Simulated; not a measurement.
(SiC)14/(AlN)4 zinc blende (110) superlattice on SiC (AlN held in this type, which need not be the stable form), space group Pmn2_1.

```xyz
36
Lattice="3.0971 0.0000 0.0000 0.0000 4.3798 0.0000 0.0000 0.0000 27.9111" Properties=species:S:1:pos:R:3 pbc="T T T"
Si     0.0000     0.0078     0.0120
C      1.5485     1.0545     0.0205
Si     1.5485     2.1522     1.5488
C      0.0000     3.2474     1.5296
Si     0.0000    -0.0342     3.0896
C      1.5485     1.0611     3.0996
Si     1.5485     2.1540     4.6442
C      0.0000     3.2493     4.6388
Si     0.0000    -0.0347     6.1891
C      1.5485     1.0600     6.1923
Si     1.5485     2.1547     7.7398
C      0.0000     3.2497     7.7379
Si     0.0000    -0.0350     9.2869
C      1.5485     1.0599     9.2882
Si     1.5485     2.1549    10.8365
C      0.0000     3.2498    10.8352
Si     0.0000    -0.0352    12.3835
C      1.5485     1.0598    12.3854
Si     1.5485     2.1552    13.9342
C      0.0000     3.2499    13.9310
Si     0.0000    -0.0359    15.4791
C      1.5485     1.0594    15.4846
Si     1.5485     2.1557    17.0337
C      0.0000     3.2510    17.0237
Si     0.0000    -0.0377    18.5745
C      1.5485     1.0575    18.5938
Si     1.5485     2.1977    20.1113
C      0.0000     3.2444    20.1029
Al     0.0000     0.0788    21.6655
N      1.5485     1.2184    21.6507
Al     1.5485     2.3175    23.2270
N      0.0000     3.4122    23.2598
Al     0.0000     0.1276    24.8075
N      1.5485     1.2223    24.7746
Al     1.5485     2.2686    26.3690
N      0.0000     3.4083    26.3837
```

Level of theory: PBE (plane waves to 420 eV, PAW). Scalar-relativistic, without spin–orbit coupling; PBE gaps are too small against experiment. Its k-point mesh 8×6×1, Fermi–Dirac width 0.01 eV.

Problem. List the levels next to the gap at Γ of this cell's own (folded) zone, from the top of the valence band (the table ends after a fixed count of bands, which can cut a degenerate set).

Solution. 
| band | E − E_v (eV) |
|---|---|
| v4 | -0.088 |
| v3 | -0.074 |
| v2 | -0.027 |
| v1 | 0.000 |
| c1 | 1.415 |
| c2 | 1.927 |
| c3 | 2.084 |
| c4 | 2.875 |
